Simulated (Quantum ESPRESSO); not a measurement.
**Worked example: self-consistent single point of YIr₂ (Fd-3m, 6 atoms in the cell) in Quantum ESPRESSO**

Method: PBEsol, PseudoDojo standard norm-conserving (PBESOL) pseudopotentials (plane waves; Quantum ESPRESSO 7.5).

The input file:

```fortran
&CONTROL
 calculation = 'scf'
 prefix = 'pwscf'
 outdir = './tmp/'
 pseudo_dir = './'
 tprnfor = .true.
 tstress = .true.
/
&SYSTEM
 ibrav = 0
 nat = 6
 ntyp = 2
 ecutwfc = 75
 occupations = 'smearing'
 smearing = 'fermi-dirac'
 degauss = 0.0099958
/
&ELECTRONS
 conv_thr = 1e-10
 mixing_beta = 0.7
/
ATOMIC_SPECIES
Y     88.9058  Y.upf
Ir   192.2170  Ir.upf
ATOMIC_POSITIONS {crystal}
Y     0.5000000000    0.5000000000    0.5000000000
Y     0.7500000000    0.7500000000    0.7500000000
Ir    0.6250000000    0.1250000000    0.1250000000
Ir    0.1250000000    0.1250000000    0.6250000000
Ir    0.1250000000    0.6250000000    0.1250000000
Ir    0.1250000000    0.1250000000    0.1250000000
K_POINTS {automatic}
6 6 6  0 0 0
CELL_PARAMETERS {angstrom}
   0.0000000000     3.7471700000     3.7471700000
   3.7471700000     0.0000000000     3.7471700000
   3.7471700000     3.7471700000     0.0000000000
```

Output, abridged:

```
     Message from routine setup:
     using ibrav=0 with symmetry is DISCOURAGED, use correct ibrav instead
     G-vector sticks info
     --------------------
     sticks:   dense  smooth     PW     G-vecs:    dense   smooth      PW
     Sum        2077    2077    583                62487    62487    9377

     bravais-lattice index     =            0
     lattice parameter (alat)  =      10.0142  a.u.
     unit-cell volume          =     710.1282 (a.u.)^3
     number of atoms/cell      =            6
     number of atomic types    =            2
     number of electrons       =        90.00
     number of Kohn-Sham states=           54
     kinetic-energy cutoff     =      75.0000  Ry
     charge density cutoff     =     300.0000  Ry
     scf convergence threshold =      1.0E-10
     mixing beta               =       0.7000
     number of iterations used =            8  plain     mixing
     Exchange-correlation= PBESOL
                           (   1   4  10   8   0   0   0)

     crystal axes: (cart. coord. in units of alat)
               a(1) = (   0.000000   0.707107   0.707107 )
               a(2) = (   0.707107   0.000000   0.707107 )
               a(3) = (   0.707107   0.707107   0.000000 )

     reciprocal axes: (cart. coord. in units 2 pi/alat)
               b(1) = ( -0.707107  0.707107  0.707107 )
               b(2) = (  0.707107 -0.707107  0.707107 )
               b(3) = (  0.707107  0.707107 -0.707107 )

     ./Y.upf
     Pseudo is Norm-conserving + core correction, Zval = 11.0
     Using radial grid of 1746 points,  6 beta functions with:

     ./Ir.upf
     Pseudo is Norm-conserving + core correction, Zval = 17.0
     Using radial grid of 1304 points,  8 beta functions with:

     atomic species   valence    mass     pseudopotential
     Y                11.00    88.90580     Y ( 1.00)
     Ir               17.00   192.21700     Ir( 1.00)

     48 Sym. Ops., with inversion, found (24 have fractional translation)

   Cartesian axes

     site n.     atom                  positions (alat units)
         1        Y      tau(   1) = (   0.7071068   0.7071068   0.7071068  )
         2        Y      tau(   2) = (   1.0606602   1.0606602   1.0606602  )
         3        Ir     tau(   3) = (   0.1767767   0.5303301   0.5303301  )
         4        Ir     tau(   4) = (   0.5303301   0.5303301   0.1767767  )
         5        Ir     tau(   5) = (   0.5303301   0.1767767   0.5303301  )
         6        Ir     tau(   6) = (   0.1767767   0.1767767   0.1767767  )

     number of k points=    16  Fermi-Dirac smearing, width (Ry)=  0.0100
                       cart. coord. in units 2pi/alat
        k(    1) = (   0.0000000   0.0000000   0.0000000), wk =   0.0092593
        k(    2) = (   0.1178511   0.1178511  -0.1178511), wk =   0.0740741
        k(    3) = (   0.2357023   0.2357023  -0.2357023), wk =   0.0740741
   [... 13 lines left out ...]

     Dense  grid:    62487 G-vectors     FFT dimensions: (  60,  60,  60)

     Initial potential from superposition of free atoms

     starting charge      89.9912, renormalised to      90.0000

     Self-consistent Calculation

     iteration #  1     ecut=    75.00 Ry     beta= 0.70
     Davidson diagonalization with overlap
     ethr =  1.00E-02,  avg # of iterations =  3.7

     Threshold (ethr) on eigenvalues was too large:
     Diagonalizing with lowered threshold

     Davidson diagonalization with overlap
     ethr =  9.70E-05,  avg # of iterations =  5.9

     total energy              =   -1082.38923674 Ry
     estimated scf accuracy    <       0.10743581 Ry

     iteration #  2     ecut=    75.00 Ry     beta= 0.70
     Davidson diagonalization with overlap
     ethr =  1.19E-04,  avg # of iterations =  2.7

     total energy              =   -1082.38651141 Ry
     estimated scf accuracy    <       0.06490798 Ry

     iteration #  3     ecut=    75.00 Ry     beta= 0.70
     Davidson diagonalization with overlap
     ethr =  7.21E-05,  avg # of iterations =  3.2

     total energy              =   -1082.39960724 Ry
     estimated scf accuracy    <       0.11996526 Ry

   [... 7 blocks of this kind left out ...]

     iteration # 11     ecut=    75.00 Ry     beta= 0.70
     Davidson diagonalization with overlap
     ethr =  1.67E-12,  avg # of iterations =  1.6

     total energy              =   -1082.41457411 Ry
     estimated scf accuracy    <          1.2E-10 Ry

     iteration # 12     ecut=    75.00 Ry     beta= 0.70
     Davidson diagonalization with overlap
     ethr =  1.36E-13,  avg # of iterations =  3.3

     End of self-consistent calculation

          k = 0.0000 0.0000 0.0000 (  7799 PWs)   bands (ev):

   -72.5680 -72.5065 -72.5065 -72.5065 -30.0258 -29.5220 -29.5220 -29.5220
   -29.3361 -29.3361 -29.0700 -29.0700 -29.0700 -29.0442 -29.0442 -29.0442
   -22.4529 -22.3021  -2.7138  -2.7138  -2.7138  -2.3066  -2.3066  -2.3066
    10.4892  13.1448  13.6257  13.6257  13.6257  15.1012  15.1012  15.5025
    15.5025  15.5025  18.6088  18.6088  18.6088  18.8523  18.8523  18.9520
    18.9520  18.9520  18.9657  18.9657  19.6061  19.6061  19.6061  20.7088
    21.9424  21.9424  21.9424  22.4524  22.4524  22.4524

          k = 0.1179 0.1179-0.1179 (  7763 PWs)   bands (ev):

   -72.5649 -72.5096 -72.5065 -72.5065 -29.9911 -29.5174 -29.5071 -29.5071
   -29.3275 -29.3275 -29.1136 -29.0830 -29.0830 -29.0559 -29.0559 -29.0442
   -22.4446 -22.3097  -2.7216  -2.7216  -2.7072  -2.3205  -2.2966  -2.2966
    10.7883  13.3744  13.7492  13.7869  13.7869  15.2070  15.2070  15.3200
    15.5728  15.5728  18.0567  18.1085  18.1085  18.3352  18.3352  18.8972
    18.8972  18.9161  19.1072  19.3802  19.3802  19.9344  19.9344  20.0340
    21.8072  21.8072  21.9422  22.3852  22.3852  23.0925

   [... 14 blocks of this kind left out ...]

     the Fermi energy is    19.6236 ev

!    total energy              =   -1082.41457411 Ry
     estimated scf accuracy    <          1.8E-11 Ry
     smearing contrib. (-TS)   =      -0.01926006 Ry
     internal energy E=F+TS    =   -1082.39531405 Ry

     The total energy is F=E-TS. E is the sum of the following terms:
     one-electron contribution =    -287.82111161 Ry
     hartree contribution      =     194.08545078 Ry
     xc contribution           =    -203.55563844 Ry
     ewald contribution        =    -785.10401478 Ry

     convergence has been achieved in  12 iterations

     Forces acting on atoms (cartesian axes, Ry/au):

     atom    1 type  1   force =    -0.00000000    0.00000000    0.00000000
   [... zero for the other atoms too ...]

     Total force =     0.000000     Total SCF correction =     0.000000

          total   stress  (Ry/bohr**3)                   (kbar)     P=       -0.42
  -0.00000288   0.00000000   0.00000000           -0.42        0.00        0.00
   0.00000000  -0.00000288   0.00000000            0.00       -0.42        0.00
   0.00000000   0.00000000  -0.00000288            0.00        0.00       -0.42

   JOB DONE.
```

The run converged in 12 iterations.

The starting cell comes from a database of computed structures (which also holds hypothetical and non-ambient phases and stackings), without a prior relaxation at this level. Its lattice was rescaled by a random factor within 2.5 % of one. Spin polarisation is off.

Cost on one core of a shared machine: roughly 5 min.
